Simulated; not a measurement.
Input:

```xyz
2
Lattice="0.0000 2.8057 2.7637 2.8057 0.0000 2.7637 2.8057 2.8057 0.0000" Properties=species:S:1:pos:R:3 pbc="T T T"
Ag     0.0000     0.0000     0.0000
Cl     2.8057     2.8057     2.7637
```

No spin polarisation.

Calculations: PBE (PAW; 420 eV plane waves; no spin-orbit coupling). Γ-centred 10×10×10 mesh, Fermi–Dirac width 0.05 eV.

**Question.** Predict the space group and band gap.

**Answer.** Space group: I4/mmm (No. 139)
Band gap: 0.87 eV

The cells carry an imposed strain or load. No phonon test of stability was made. The cell was made from AgCl in the rock salt structure (space group Fm-3m, No. 225) by this change: uniaxial strain ε_zz = −1.50 %.
